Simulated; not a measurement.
```xyz
18
Lattice="15.5000 0.0000 0.0000 0.0000 15.5000 0.0000 0.0000 0.0000 3.9897" Properties=species:S:1:pos:R:3 pbc="T T T"
Mg     5.6978     5.6978     0.0000
O      5.6303     5.6303     1.9948
O      5.5773     7.7500     0.0000
Mg     5.6151     7.7500     1.9948
Mg     5.6978     9.8022     0.0000
O      5.6303     9.8697     1.9948
O      7.7500     5.5773     0.0000
Mg     7.7500     5.6151     1.9948
Mg     7.7500     7.7500     0.0000
O      7.7500     7.7500     1.9948
O      7.7500     9.9227     0.0000
Mg     7.7500     9.8849     1.9948
Mg     9.8022     5.6978     0.0000
O      9.8697     5.6303     1.9948
O      9.9227     7.7500     0.0000
Mg     9.8849     7.7500     1.9948
Mg     9.8022     9.8022     0.0000
O      9.8697     9.8697     1.9948
```

Levels: PBE (plane waves to 420 eV, PAW); r2SCAN (plane waves to 500 eV, PAW); HSE06. Unmarked values and the geometry are of the first. Mesh 1×1×8. No spin polarisation. It repeats along c; a and b span vacuum. A model structure. Symmetry and one short period hold its shape; lower forms weren't sought. HSE06 ran on a 1×1×5 mesh and at PBE's edge points. Buckling under compression is shut out by symmetry and the short period.

Problem. Say what this body is, and give its properties.

Solution. Bare MgO wire along [100], square section, 18 atoms a period. An idealised model, cut from the bulk lattice.
| Item | Result |
|---|---|
| largest distance between nuclei across the axis | 6.00 Å |
| energy over the bulk MgO | +357 meV/atom |
| PBE gap | 3.40 eV, direct at Γ |
| electron mass along the axis (PBE) | 0.56 mₑ |
| hole mass along the axis (PBE) | 1.8 mₑ |
| valence and conduction edges under the vacuum level (PBE) | 5.30 and 1.90 eV |
| r2SCAN gap at this geometry | 4.04 eV |
| HSE06 gap at this geometry | 4.75 eV |
| axial stiffness dF/dε | 184 nN |
